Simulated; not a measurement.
## CaVO₃ (Pm-3m, No. 221; start mp-1016853)

Method: r²SCAN (plane waves, PAW).

Run with plane-wave cutoff 560 eV, 14×14×14 k mesh, Fermi–Dirac smearing 0.05 eV, spin-polarised start, scalar-relativistic PAW data made under PBE.

Cell (relaxed with PBEsol):

```cif
data_CaO3V
_chemical_formula_sum 'Ca1 V1 O3'
_space_group_name_H-M_alt 'P 1'
_space_group_IT_number 1
_cell_length_a 3.75407
_cell_length_b 3.75407
_cell_length_c 3.75407
_cell_angle_alpha 90.000
_cell_angle_beta 90.000
_cell_angle_gamma 90.000
loop_
_space_group_symop_operation_xyz
  'x, y, z'
loop_
_atom_site_label
_atom_site_type_symbol
_atom_site_fract_x
_atom_site_fract_y
_atom_site_fract_z
_atom_site_occupancy
Ca1 Ca 0.00000 0.00000 0.00000 1
V1 V 0.50000 0.50000 0.50000 1
O1 O 0.50000 0.50000 0.00000 1
O2 O 0.00000 0.50000 0.50000 1
O3 O 0.50000 0.00000 0.50000 1
```

```
Property                                           Value
-----------------------------------------------  -------
magnetic moment (largest site, within a sphere)  0.75 μB
```

Note: the magnetic order (ferromagnetic, one V per cell) was assumed, not searched for or taken from measurement; cell and atoms aren't relaxed at this level (pressure 4.3 GPa); the run gives a metal, as real CaVO₃ is, but the real compound is paramagnetic, with no ordered moment, and orthorhombic with tilted octahedra, not cubic.

Moments are spin moments.

Static lattice: no zero-point or thermal effects.

The result took roughly 110 core-seconds.

A start named mp-… is a Materials Project structure, which can be a computed phase never made.
